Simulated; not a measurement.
A user runs the unnamed code on V4Ir (Fmmm, 5 atoms in the cell) and asks whether the run is sound. The aim is a self-consistent single point with DFT, PBEsol, plane waves, PAW files made with PBE.

Input:

Unnamed-code input:
```yaml
# V4Ir
crystal:
  lattice:
    - [0.000000, 2.207140, 10.306075]
    - [1.509860, 0.000000, 10.306075]
    - [1.509860, 2.207140, 0.000000]
  atoms:
    - { symbol: V, position: [0.397150, 0.397150, 0.602850] }
    - { symbol: V, position: [0.602850, 0.602850, 0.397150] }
    - { symbol: V, position: [0.799490, 0.799490, 0.200510] }
    - { symbol: V, position: [0.200510, 0.200510, 0.799490] }
    - { symbol: Ir, position: [0.000000, 0.000000, 0.000000] }
basis:
  ecutwfc: 125.0
kpoints:
  mp_grid: { grid: [9, 9, 9] }
hamiltonian:
  xc: pbesol
  pseudopotentials: { paw: { folder: ./paw }, kind: paw }
scf:
  occupations: { method: fermi_dirac, width: 0.136 }
output:
  forces: true
  eigenvalues: true
  stress: true
```

Output (repeated stretches shortened):

```
   [... lines left out ...]
Crystal: 5 atoms, lattice volume = 68.689 Å³
Basis set: ecut = 125 eV, 225 PW (Γ), FFT grids on a1−a2, a2, a3, exchange–correlation on 30×80×20 points (8 copies of the dense FFT grid, shifted against one another)
Bands: 43, of which v1, the nominal top of the filled ones, is band 35 counted from 1 (34 counted from 0)
Symmetry: 8 space group operations
Space group: Fmmm (ITA 69), of the structure as read, at distance tolerance 4.1e-5 Å
k-points: 125 of 729
PAW frozen core: V, regenerated for the run's functional, and the local potential with it
PAW frozen core: Ir, regenerated for the run's functional, and the local potential with it
Initial density: superposition of atomic densities (chi_scale 0.1, normalization cell, long waves of neutral atoms (reshape's long-wave potential 2.12 eV rms, cloud 2.94 Å wide))
Initial wavefunctions: pseudopotential atomic-orbital guess
Eigensolver: davidson
Functional: x = pbesol(κ = 0.804, μ = 0.12345679012345678), c = pbesol(β = 0.046)
SCF iter   1: F=—  HF=-23207.790002 eV  |F-HF|=—  |Δ(HF+E_count)|=         —  Δρ=5.02e-1  dr2=5.59e2  ethr=3.10e-3  ⟨swp⟩=4.6  Hψ=17932  notcnv=0
all-band conjugate gradients solve this SCF's bands
preconditioner: auto → Kerker (q_TF=auto, 2.730 Å⁻¹)
SCF iter   2: F=—  HF=-23140.796699 eV  |F-HF|=—  |Δ(HF+E_count)|=    6.70e1  Δρ=3.03e-1  dr2=2.54e2  ethr=3.10e-3  ⟨swp⟩=3.1  Hψ=13954  notcnv=0  defer=26
   [... lines left out ...]
SCF iter   9: F=—  HF=-23104.795910 eV  |F-HF|=—  |Δ(HF+E_count)|=   1.76e-3  Δρ=2.11e-5  dr2=1.32e-6  ethr=1.86e-8  ⟨swp⟩=2.0  Hψ=7189  notcnv=0  defer=27
SCF iter  10: F=—  HF=-23104.795910 eV  |F-HF|=—  |Δ(HF+E_count)|=   9.21e-8  Δρ=5.59e-6  dr2=1.12e-7  ethr=1.91e-9  ⟨swp⟩=1.3  Hψ=5453  notcnv=0  defer=27
SCF iter  11: F=-23104.795910 eV  HF=-23104.795910 eV  |F-HF|=5.46e-10  |Δ(HF+E_count)|=   6.05e-9  Δρ=1.04e-6  dr2=8.22e-10  ethr=1.45e-10  ⟨swp⟩=7.9  Hψ=18957  notcnv=0
SCF 1 converged in 11 iterations: F = -23104.795910 eV  dr2 = 8.22e-10
Free energy (F): -23104.795910 eV
Internal energy: -23104.555962 eV  (E = F + TS)
E sigma→0 (E₀):  -23104.675936 eV
Entropy (-TS):   -0.239948 eV (-47.990 meV/atom)
Fermi energy:    19.306767 eV
--- Forces (eV/Å), atoms counted from 1 ---
  atom   1  V      0.00000000     0.00000000    -2.06280700
  atom   2  V      0.00000000     0.00000000     2.06280700
  atom   3  V      0.00000000     0.00000000    -0.06772597
  atom   4  V      0.00000000     0.00000000     0.06772597
  atom   5  Ir     0.00000000     0.00000000     0.00000000
--- Stress (GPa, compression-positive) ---
       -2.698220       0.000000       0.000000
        0.000000     -14.301441       0.000000
        0.000000       0.000000      24.331226
  P = ⅓ Tr σ = 2.4439 GPa (24.439 kbar)
  The stress holds the Pulay correction. Without it, at fixed plane waves, as pw.x and ABINIT print it: P = -1420.1707 GPa
```

Q: Can these results be used? Check the input.

A: The run is not sound. The fault is a basis or grid far too coarse for these potentials. The error of an incomplete plane-wave basis or grid does not cancel at such settings. To fix it, restore the cutoff that the potentials need and check convergence. The run converged in 11 iterations without an error; against the sound input the free energy rises by 47.5 eV/atom, the pressure goes from -8.12 to 2.44 GPa and the largest force goes from 0.111 to 2.063 eV/Å. At a fixed set of plane waves, without the program's Pulay estimate, the pressure is -1420.17 GPa against -8.27 GPa.

The sound input it was made from differs as follows (other fixes are possible):
```diff
-basis:
-  ecutwfc: 125.0
```

With that input, the run converged in 11 iterations: free energy E − TS (on the zero of these files) -23342.4358 eV; Fermi level (on the code's own zero) 18.23 eV; pressure -8.12 GPa; largest force (vector length) 0.111 eV/Å (DFT, PBEsol, plane waves, PAW files made with PBE).

On the sound input: the starting cell comes from a database of computed structures (which also holds hypothetical and non-ambient phases and stackings), without a prior relaxation at this level. Spin-orbit coupling is off. Spin polarisation is off. With a pressure of about -8 GPa the cell is away from its equilibrium volume at this level. The unnamed code's pressure includes its estimate of the finite-basis (Pulay) stress.
